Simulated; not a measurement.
Run on InAs (F-43m, 2 atoms in the cell): zone-centre phonon calculation.

Level of theory: LDA (PW92), PAW files made with PBE (plane waves).

```
InAs
1.0
    0.00000     3.02091     3.02091
    3.02091     0.00000     3.02091
    3.02091     3.02091     0.00000
In As
1 1
Cartesian
  0.00000   0.00000   0.00000
  1.51046   1.51046   1.51046
```

Reference input (self-consistent single point, DFT, LDA (PW92), plane waves, PAW files made with PBE): basis.ecutwfc = 420 eV; kpoints.mp_grid.grid = 7 7 7; hamiltonian.xc = lda; hamiltonian.pseudopotentials = {kind: paw} (the program's default PAW files); scf.occupations.method = fermi_dirac; scf.occupations.width = 0.05 eV. This run's input differs from it in these lines:

Input:
```diff
@@ -13,3 +13,3 @@
   mp_grid:
-    grid: [7, 7, 7]
+    grid: [12, 12, 12]
 hamiltonian:
@@ -23,6 +23,5 @@
     width: 0.05
-output:
-  forces: true
-  eigenvalues: true
-  stress: true
+phonons:
+  method: dfpt
+  qmesh: [2, 2, 2]
```

Log, with long lists cut:

```
SCF iter   1: F=—  HF=-10231.427220 eV  |F-HF|=—  |Δ(HF+E_count)|=         —  Δρ=2.77e-2  dr2=3.77e-1  ethr=3.10e-3  ⟨swp⟩=6.0  Hψ=6428  notcnv=0
all-band conjugate gradients solve this SCF's bands
preconditioner: auto → none
SCF iter   2: F=—  HF=-10231.319889 eV  |F-HF|=—  |Δ(HF+E_count)|=   1.07e-1  Δρ=1.24e-2  dr2=6.31e-2  ethr=1.35e-3  ⟨swp⟩=2.0  Hψ=2159  notcnv=0
   [... lines left out ...]
SCF iter   6: F=—  HF=-10231.301854 eV  |F-HF|=—  |Δ(HF+E_count)|=   4.94e-6  Δρ=1.29e-5  dr2=3.85e-8  ethr=2.06e-8  ⟨swp⟩=2.0  Hψ=2276  notcnv=0
SCF iter   7: F=—  HF=-10231.301854 eV  |F-HF|=—  |Δ(HF+E_count)|=   1.10e-7  Δρ=3.85e-6  dr2=7.24e-9  ethr=1.37e-10  ⟨swp⟩=2.0  Hψ=2305  notcnv=0
SCF iter   8: F=—  HF=-10231.301854 eV  |F-HF|=—  |Δ(HF+E_count)|=   5.35e-9  Δρ=5.60e-7  dr2=8.05e-11  ethr=2.59e-11  ⟨swp⟩=2.0  Hψ=2305  notcnv=0
SCF iter   9: F=-10231.301854 eV  HF=-10231.301854 eV  |F-HF|=5.46e-12  |Δ(HF+E_count)|=  5.46e-12  Δρ=8.52e-8  dr2=1.69e-12  ethr=1.00e-12  ⟨swp⟩=6.0  Hψ=5393  notcnv=0
SCF 1 converged in 9 iterations: F = -10231.301854 eV  dr2 = 1.69e-12
DFPT response loops at q = (0, 0, 0) (fractional): preconditioner auto → Kerker (q_TF=auto, 2.437 Å⁻¹) (partly filled bands, converged f_vac=0.088) …
DFPT response loops at q = (0, 0, -0.5) (fractional): mixed as the last ones told, above
DFPT response loops at q = (0, -0.5, -0.5) (fractional): mixed as the last ones told, above
Free energy (F): -10231.301854 eV
Internal energy: -10231.301611 eV  (E = F + TS)
E sigma→0 (E₀):  -10231.301733 eV
Entropy (-TS):   -0.000244 eV (-0.122 meV/atom)
Fermi energy:    7.488216 eV
--- Phonons (Γ-DFPT): 2 representative perturbations + reference (Σ response iterations 6) ---
   [... lines left out ...]
  largest difference from the sums on the solved wave vectors: F 7.23e-2 eV, S 1.05e-4 and C_V 3.23e-5 eV/K
  zero-point energy: 0.053812 eV/cell   skipped modes (ω ≤ 0): 3   left out of the sums: 8.57e-5 of the cell's modes …
```

The run converged in 9 iterations. 

Summary of the result:
* **Free energy E − TS (on the zero of these files)**: -10231.3019 eV
* **Fermi level (on the code's own zero)**: 7.49 eV
* **Zone-centre frequencies (cm⁻¹; negative means imaginary)**: 0, 0, 0, 212, 212, 212 (without the non-analytic LO–TO term, so the three optical modes coincide; in real InAs, a polar semiconductor, the LO mode lies above the TO pair. LDA closes the gap of InAs here, and no Born effective charges were available.)

The starting cell has typed, rounded lattice constants, without a prior relaxation at this level. Its lattice was rescaled by up to half a per cent.

Cost on one core of a shared machine: roughly 2 min.
